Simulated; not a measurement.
Consider a 54-atom cell of Ga(P,As) started in the zinc blende structure, site fractions P 0.444, As 0.556, short-range order 0.00 among the nearest mixed sites (0 is random, a negative value favours unlike neighbours), space group P1 at the end. Its start:

```xyz
54
Lattice="-0.0006 8.4542 8.4526 8.4533 -0.0008 8.4527 8.4534 8.4544 -0.0009" Properties=species:S:1:pos:R:3 pbc="T T T"
Ga    -0.1048    -0.0162     0.0081
Ga     2.8785     2.8758    -0.0590
Ga     5.6828     5.5830     0.0476
Ga     2.8119    -0.0068     2.8012
Ga     5.6488     2.8488     2.6998
Ga     8.4305     5.6228     2.7089
Ga     5.7188     0.0531     5.6991
Ga     8.5227     2.7633     5.6800
Ga    11.2745     5.5059     5.6433
Ga    -0.0506     2.8581     2.7615
Ga     2.9449     5.6302     2.7910
Ga     5.6440     8.3422     2.7979
Ga     2.8143     2.8215     5.6303
Ga     5.5932     5.6909     5.5616
Ga     8.4377     8.4526     5.6279
Ga     5.7447     2.8001     8.4594
Ga     8.4795     5.5106     8.4388
Ga    11.2866     8.4431     8.4642
Ga    -0.0855     5.5781     5.7265
Ga     2.8623     8.5251     5.5712
Ga     5.5736    11.3267     5.6976
Ga     2.7349     5.5765     8.5212
Ga     5.6280     8.6031     8.4351
Ga     8.3892    11.3364     8.5090
Ga     5.6157     5.5156    11.2868
Ga     8.4558     8.5936    11.2810
Ga    11.2137    11.3229    11.3361
As     1.4068     1.4338     1.3509
P      4.2495     4.2270     1.3678
P      7.0276     7.0171     1.3895
As     4.2582     1.4179     4.2117
As     7.0732     4.1991     4.2223
As     9.8621     6.9977     4.2198
P      7.0890     1.4247     7.0613
P      9.8775     4.1743     7.0425
As    12.7022     7.0058     7.0443
As     1.4054     4.2645     4.2105
P      4.2226     7.0694     4.2085
As     6.9888     9.8792     4.2337
As     4.2456     4.2353     7.0636
As     7.0309     7.0382     7.0790
As     9.8317     9.8932     7.0784
P      7.0431     4.2180     9.8516
As     9.8430     7.0356     9.8894
As    12.6788     9.8890     9.9010
As     1.4122     7.0692     7.0248
P      4.2175     9.9067     7.0215
P      7.0013    12.6551     7.0901
As     4.2604     7.0347     9.8383
P      7.0485     9.9091     9.8487
P      9.8305    12.6537     9.8908
As     7.0488     7.0424    12.6576
P      9.8824     9.8934    12.7001
P     12.6648    12.6422    12.6921
```

The mixing enthalpy is taken against the end members in the zinc blende type, relaxed in the same cell and mesh.

Computed with PBE (plane waves to 420 eV, PAW). Scalar-relativistic, without spin–orbit coupling; PBE gaps are too small against experiment. Its k-point mesh 2×2×2 shifted by 0.5, 0.5, 0.5, Fermi–Dirac width 0.01 eV.

| end member | weight | volume per atom (Å³) | PBE gap (eV) |
|---|---|---|---|
| GaP | 0.444 | 20.88 | 1.53 |
| GaAs | 0.556 | 23.72 | 0.14 |

Predict the alloy's volume, bond lengths, mixing enthalpy and gap.


| Item | Result |
|---|---|
| volume per atom | 22.36 Å³ |
| As–Ga bonds | 2.468 Å on average, from 2.449 to 2.505 (60) |
| Ga–P bonds | 2.405 Å on average, from 2.381 to 2.428 (48) |
| mixing enthalpy per site of the mixed sublattice | 17 meV |
| departure of the mean lattice parameter from Vegard's line | under 0.15 %, inside the noise of the relaxations |
| PBE gap over the mesh and listed points off it | 0.72 eV |
